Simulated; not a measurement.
Starting structure for Cl on the 1x1 (111) surface of fcc Ni, ferromagnetic, one in a 2x1 cell, started at the site 'bridge Ni-Ni (span 2.5 Å)'.

```xyz
9
Lattice="4.9771 0.0000 0.0000 -1.2443 2.1552 0.0000 0.0000 0.0000 25.5000" Properties=species:S:1:pos:R:3 pbc="T T T"
Ni     0.0000     1.4368     9.7295
Ni     2.4886     1.4368     9.7295
Ni     1.2443     0.7184    11.7361
Ni     3.7329     0.7184    11.7361
Ni     0.0000     0.0000    13.7639
Ni     2.4886     0.0000    13.7639
Ni     0.0000     1.4368    15.7705
Ni     2.4886     1.4368    15.7705
Cl     0.6221     0.3592    17.7305
```

All values below come from PBE (plane waves to 420 eV, PAW).

Slab: 9 atoms, 6.0 Å thick at the start under the adsorbate (thin: gaps and levels are the slab's own); k 7x14x1, smearing 0.1 eV, dipole-corrected; 4 atoms held, the rest relaxed; start symmetry kept, larger cells not searched; spin-polarised, no spin-orbit, no U, no dispersion correction. Held atoms (counted from 1): 1, 2, 3, 4.

Task: Which atoms move most when this structure relaxes, how far, and what energy is gained?

Result: the energy falls by 0.16 eV. The run ends with a moment of 5.3 μB a cell. At the end it is bonded to 3 Ni. In PBE it is, or lies within 0.03 eV of, the lowest of the starts that converged. Moves over a fifth of the largest (Å, atoms counted from 1):

```json
[
 {"atom": "Cl9", "Δx": "0.79", "Δy": "0.46", "Δz": "-0.05"}
]
```

Path of the relaxation:

```json
[
 {"step": "1", "E − E_final (eV)": "0.158", "largest force component (eV/Å)": "0.325"},
 {"step": "2", "E − E_final (eV)": "0.142", "largest force component (eV/Å)": "0.254"},
 {"step": "3", "E − E_final (eV)": "0.123", "largest force component (eV/Å)": "0.113"},
 {"step": "4", "E − E_final (eV)": "0.111", "largest force component (eV/Å)": "0.085"},
 {"step": "6", "E − E_final (eV)": "0.081", "largest force component (eV/Å)": "0.131"},
 {"step": "7", "E − E_final (eV)": "0.041", "largest force component (eV/Å)": "0.192"},
 {"step": "8", "E − E_final (eV)": "0.010", "largest force component (eV/Å)": "0.195"},
 {"step": "10", "E − E_final (eV)": "0.000", "largest force component (eV/Å)": "0.016"}
]
```
